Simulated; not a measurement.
A structure of rock-salt TiN (1 1 1) on rock-salt MgO (1 1 1) (film strained to the substrate, faces as cut) off equilibrium:

```yaml
crystal:
  lattice:
    - [3.00776, 0.00000, 0.03840]
    - [1.50388, 2.60480, 0.04680]
    - [-0.04183, 1.36220, 24.87827]
  atoms:
    - { symbol: Mg, position: [0.60086, 0.22378, 0.04985] }
    - { symbol: Mg, position: [0.97466, 0.49293, 0.15183] }
    - { symbol: Mg, position: [0.33166, 0.76477, 0.25004] }
    - { symbol: Mg, position: [0.68530, 0.03540, 0.34892] }
    - { symbol: Mg, position: [0.03754, 0.30737, 0.44752] }
    - { symbol: Mg, position: [0.39207, 0.58351, 0.54704] }
    - { symbol: O, position: [0.29626, 0.85723, 0.10308] }
    - { symbol: O, position: [0.65365, 0.12934, 0.20051] }
    - { symbol: O, position: [0.00866, 0.40055, 0.29876] }
    - { symbol: O, position: [0.36133, 0.67182, 0.39707] }
    - { symbol: O, position: [0.71401, 0.94513, 0.49519] }
    - { symbol: N, position: [0.07084, 0.21842, 0.60021] }
    - { symbol: N, position: [0.42701, 0.49441, 0.69783] }
    - { symbol: N, position: [0.78203, 0.76715, 0.79660] }
    - { symbol: N, position: [0.13820, 0.03747, 0.89669] }
    - { symbol: Ti, position: [0.74990, 0.85924, 0.64705] }
    - { symbol: Ti, position: [0.10426, 0.13196, 0.74605] }
    - { symbol: Ti, position: [0.45947, 0.40404, 0.84440] }
    - { symbol: Ti, position: [0.81659, 0.67560, 0.93899] }
```

Method: PBE (plane waves to 420 eV, PAW). Spin–orbit coupling is left out; the runs are not spin-polarised. Its k-point mesh 12×12×1, Fermi–Dirac width 0.05 eV.

Q: What forces act on the atoms (eV/Å, in the order given), and what is the pressure?

A: 
| atom | Fx | Fy | Fz |
|---|---|---|---|
| Mg1 | 0.040 | 0.033 | 0.296 |
| Mg2 | -0.005 | 0.004 | 0.142 |
| Mg3 | -0.013 | -0.004 | 0.207 |
| Mg4 | -0.002 | 0.003 | -0.091 |
| Mg5 | 0.013 | 0.010 | -0.174 |
| Mg6 | 0.006 | -0.004 | -0.422 |
| O7 | -0.040 | -0.010 | -0.851 |
| O8 | -0.013 | -0.002 | -0.157 |
| O9 | -0.007 | 0.001 | -0.043 |
| O10 | 0.003 | 0.005 | 0.129 |
| O11 | 0.014 | 0.011 | 0.452 |
| N12 | 0.039 | 0.028 | 0.230 |
| N13 | 0.009 | 0.009 | -0.301 |
| N14 | 0.012 | -0.006 | -0.380 |
| N15 | 0.038 | -0.032 | -0.465 |
| Ti16 | -0.047 | -0.032 | 0.173 |
| Ti17 | -0.021 | -0.022 | 0.041 |
| Ti18 | -0.009 | -0.010 | 0.588 |
| Ti19 | -0.017 | 0.018 | 0.626 |

Pressure: -0.07 GPa.
